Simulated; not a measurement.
Functionals compared on a O vacancy (surface) in a 2x1 cell of the 1x1 (100) surface of monoclinic HfO2 (cut with top plane 2 O), in the program (plane waves, PAW). The structure was relaxed with PBE; the other rows are single points on it, each with its references at the same level. Formation energies are against half an O2 molecule for the oxygen removed. Cutoff 420 eV (500 eV for r2SCAN). The points keep PBE's geometry, so the relaxation of a polaron and the settling of charge on one site are left out. HSE06 used the coarser mesh 2x3x1.

Host crystal: monoclinic HfO2, with a band gap (PBE, scalar-relativistic without spin-orbit coupling).

Set-up: 47 atoms, 9.3 Å thick at the start (thin: gaps and levels are the slab's own); mesh 2x4x1; 0.01 eV smearing; dipole correction on; 4 atoms held, the rest relaxed; no symmetry held; spin-polarised from one start with parallel moments (other orders not tried), no spin-orbit, no U. The starting moment vanished. These notes are the PBE run's. r2SCAN: The program's check for a lower electronic state was not made. HSE06: The program's check for a lower electronic state was not made. This run kept a small spin density of both signs that cancels over the cell (0.31 μB in absolute value), so it isn't a closed-shell state.

A dash marks a value that is undefined for that row or was read on another mesh.

```csv
functional,formation energy (eV),gap of the slab on its k-mesh (eV),highest filled level below the top vacuum level (eV),magnetic moment of the cell (μB)
PBE,6.37,0.37,4.05,0.00
r2SCAN,6.77,0.70,4.21,0.00
HSE06,(withheld),–,–,0.00
```

### Question
What belongs in the gaps?

### Answer

- HSE06, formation energy (eV): 6.57

The program is a first-principles code.
